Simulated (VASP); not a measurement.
BP: energy against strain

BP (zinc blende, F-43m, 11.552 Å³/atom and stress up to 0.01 GPa in the relaxed cell, cube axes along x, y and z) under an equal strain ε along x and y, with z held. PBEsol in VASP (plane waves, PAW), 600 eV, 12×12×12 Γ-centred mesh, Gaussian smearing 0.05 eV; ions are relaxed, or left where forces stay under 0.02 eV/Å, within the symmetry of each cell.

Here s stands for strain and y for E less E0.

```
strain (%)  E less E0 (meV/atom)
----------  --------------------
-1.50                       7.27
-1.00                       3.23
-0.50                       0.82
0.00                        0.00
0.50                        0.72
1.00                        2.94
1.50                        6.60
3.00                           ?
```

Taking a parabola for y over the 7 complete rows: Least squares gives y = 0.000 - 0.1921·s + 3.0824·s². Residuals (row less fit): 0.046, -0.044, -0.047, 0.000, 0.045, 0.050, -0.047; standard error 0.057 (degrees of freedom: 4). Twice the quadratic coefficient over the volume, 2 × 3.0824 meV × 10⁴ × 0.1602 / 11.552 Å³, is the elastic constants 2(C11 + C12) = 855 ± 7 GPa (± standard error of the fit, which holds the terms cut off).

**Question.** Predict the withheld y at s = 3.00 from the fit, and compare with the calculation.

**Answer.** y = 0.000 - 0.1921 × 3.0 + 3.0824 × 3.0² = 27.165 meV/atom. The calculation gives 25.84 meV/atom, 1.325 meV/atom below the prediction (5.1 % of the calculated value). The row lies outside the fitted rows, so this is an extrapolation. From the scatter of the fitted rows alone, a prediction at this place has a standard error of 0.219 meV/atom, so the miss is 6.1 times that.

A polynomial of degree 3 through the 12 other runs of the series gives 25.81 there, so most of the miss is curvature that the fit leaves out. Rows are the converged runs of the series near zero and its far end; series whose fitted rows scatter by over a few per cent of the range, as at a crossing or softening among them, aren't shown in this form, nor equations of state whose B0' disagrees with the runs' pressures. Most that stay on the fit to the last digits aren't either.
